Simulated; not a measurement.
System: rock-salt LaN. Method: PBE0 (PAW).

Run with plane-wave cutoff 460 eV, 8×8×8 k mesh, Fermi–Dirac smearing 0.01 eV, scalar-relativistic PAW data made under PBE.

The cell is scaled about its equilibrium volume:

```
V (Å³/atom)  P (GPa)  direct gap at Γ (eV)  smallest gap on the k mesh (eV)
-----------  -------  --------------------  -------------------------------
17.574          7.75                 4.948                            1.081
18.197          2.30                 4.868                            1.310
18.499         -0.01                 4.830                            1.411
18.962         -3.19                 4.771                            1.507
19.424         -5.97                 4.713                            1.572
```

The fundamental gap (1.41 eV at the equilibrium volume, on the SCF mesh) lies elsewhere than Γ–Γ.

Spin–orbit coupling is not included.
